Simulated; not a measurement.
Cost and result by functional for the adsorption energy of H2O on the (000-1) surface of 4H silicon carbide (H on every top atom; a constructed slab, bottom: 1 H on 1 bottom sites), one in a cell of 33 Å², started at the site 'bridge H-H (span 3.1 Å)', in the program (plane waves, PAW). Single points on the PBE structure, on one kind of machine; costs are rough ratios of the slab run's core time (references not counted) to the cheapest single point. r2SCAN's cost holds its higher cutoff (500 against 420 eV). Differences are taken against HSE06 for comparison alone: no measured value is at hand, so the table doesn't rank accuracy. HSE06 ran on a coarser k-mesh, which lowers its cost and carries part of its shift.

Slab: 43 atoms, 10.8 Å thick at the start with caps and adatoms under the adsorbate (thin: gaps and levels are the slab's own); k 4x4x1, smearing 0.01 eV, dipole-corrected; 20 atoms held, the rest relaxed; no symmetry held; no spin, no spin-orbit, no U, no dispersion correction. At the end no host atom lies within bonding distance. In PBE it is, or lies within 0.03 eV of, the lowest of the starts that converged. These notes are the PBE run's. Adsorption energies are against H2O(g). A negative adsorption energy means that the adsorbate is more stable on the surface than in its reference.

| functional | relative cost | adsorption energy (eV) | less HSE06 (eV) |
|---|---|---|---|
| RPBE | 1 | -0.02 | 0.04 |
| r2SCAN | 2 | -0.08 | -0.03 |
| HSE06 | 20 | -0.05 | 0.00 |
| PBE (the relaxed run's value) | – | -0.06 | -0.01 |

The values span 0.07 eV, while the single points' costs differ by a factor of roughly 20. Differences are of unrounded values.

The program is a code for electronic structure.
